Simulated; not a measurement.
Relaxed 54-atom cells of (Ga,In)P in the zinc blende type, of low symmetry and near-random order, with the end members in the same type and cell. Left out are ordered and sheared cells and those that changed their type; one cell stands for each fraction.

The numbers are results of PBE (plane waves to 420 eV, PAW), not measurements. No spin–orbit coupling; PBE gaps are too small against experiment.

| cell | fraction of In | volume (Å³/atom) |
|---|---|---|
| GaP | 0 | 20.88 |
| Ga5In4P9 | 0.4444 | withheld |
| GaIn2P3 | 0.6667 | 24.52 |
| GaIn8P9 | 0.8889 | 25.79 |
| InP | 1 | 26.46 |

### Question
Fit y = y0 + (y1 − y0) x − b x (1 − x), with y0 and y1 the end rows to the rows shown by least squares, with x the second column and y the third, and predict the withheld row.

### Answer
The fit gives b = 0.38, with a root-mean-square miss of 0.007 on the rows shown. At x = 0.4444 it predicts 23.27; the run gives 23.26, a miss of +0.01.
